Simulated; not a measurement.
System: TeO₂ (within 0.1 Å of P4₁2₁2, No. 92, 12 atoms in the cell; start mp-561224). Method: r²SCAN-D4 (plane waves, PAW).

Run with plane-wave cutoff 500 eV, 8×8×6 k mesh (along the axes of the cell as run), gaussian smearing 0.02 eV, scalar-relativistic PAW data made under PBE.

Cell (relaxed at this level):

```xyz
12
Lattice="4.7810 0.0000 0.0000 0.0000 4.8293 0.0000 0.0000 0.0000 7.6489" Properties=species:S:1:pos:R:3 pbc="T T T"
Te     3.4620     2.5414     2.8704
Te     3.7096     2.2878     6.6948
Te     1.0714     4.7025     4.7785
Te     1.3191     0.1268     0.9541
O      2.4562     0.6530     7.1924
O      4.7154     4.1763     3.3680
O      0.0656     1.7616     0.4565
O      2.3249     3.0677     4.2809
O      1.8676     1.2368     2.3776
O      0.5229     3.5925     6.2020
O      4.2581     1.1778     5.2713
O      2.9134     3.6515     1.4469
```

Predict the band gap.


- band gap = 3.45 eV (on the SCF k mesh)

Spin–orbit coupling is not included.

Cost on a shared machine: very roughly 50 core-minutes.

A start named mp-… is a Materials Project structure, which need not be a measured phase.

The program is an electronic-structure code.
